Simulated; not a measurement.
# Evanescent states of LiTaO3 (R3c, 10 atoms a cell, 10.5 Å³ an atom) along the normal of (100)

Computed with r2SCAN (plane waves, PAW).

No gap correction and no spin-orbit coupling.

Energies count from the valence-band top; κ is the least over a 6×4 mesh across the current.

```json
[
 {"E (eV)": "0.10", "κ (1/Å)": "0.170", "where": "off Γ"},
 {"E (eV)": "0.32", "κ (1/Å)": "0.256", "where": "Γ"},
 {"E (eV)": "0.53", "κ (1/Å)": "0.315", "where": "off Γ"},
 {"E (eV)": "0.73", "κ (1/Å)": "0.352", "where": "off Γ"},
 {"E (eV)": "0.94", "κ (1/Å)": "0.375", "where": "off Γ"},
 {"E (eV)": "1.16", "κ (1/Å)": "[?]", "where": "off Γ"},
 {"E (eV)": "1.36", "κ (1/Å)": "[?]", "where": "off Γ"},
 {"E (eV)": "1.57", "κ (1/Å)": "[?]", "where": "off Γ"},
 {"E (eV)": "1.78", "κ (1/Å)": "[?]", "where": "off Γ"},
 {"E (eV)": "2.00", "κ (1/Å)": "[?]", "where": "off Γ"},
 {"E (eV)": "2.21", "κ (1/Å)": "[?]", "where": "off Γ"},
 {"E (eV)": "2.42", "κ (1/Å)": "[?]", "where": "off Γ"},
 {"E (eV)": "2.62", "κ (1/Å)": "[?]", "where": "off Γ"},
 {"E (eV)": "2.83", "κ (1/Å)": "[?]", "where": "off Γ"},
 {"E (eV)": "3.04", "κ (1/Å)": "[?]", "where": "off Γ"},
 {"E (eV)": "3.25", "κ (1/Å)": "[?]", "where": "off Γ"},
 {"E (eV)": "3.46", "κ (1/Å)": "0.368", "where": "off Γ"},
 {"E (eV)": "3.67", "κ (1/Å)": "0.347", "where": "off Γ"},
 {"E (eV)": "3.88", "κ (1/Å)": "0.316", "where": "off Γ"},
 {"E (eV)": "4.09", "κ (1/Å)": "0.262", "where": "Γ"},
 {"E (eV)": "4.30", "κ (1/Å)": "0.086", "where": "Γ"}
]
```

Task: Some entries are withheld; supply them.

Result: 
- 1.16, κ (1/Å): 0.391
- 1.36, κ (1/Å): 0.402
- 1.57, κ (1/Å): 0.409
- 1.78, κ (1/Å): 0.414
- 2.00, κ (1/Å): 0.417
- 2.21, κ (1/Å): 0.417
- 2.42, κ (1/Å): 0.415
- 2.62, κ (1/Å): 0.411
- 2.83, κ (1/Å): 0.405
- 3.04, κ (1/Å): 0.396
- 3.25, κ (1/Å): 0.384
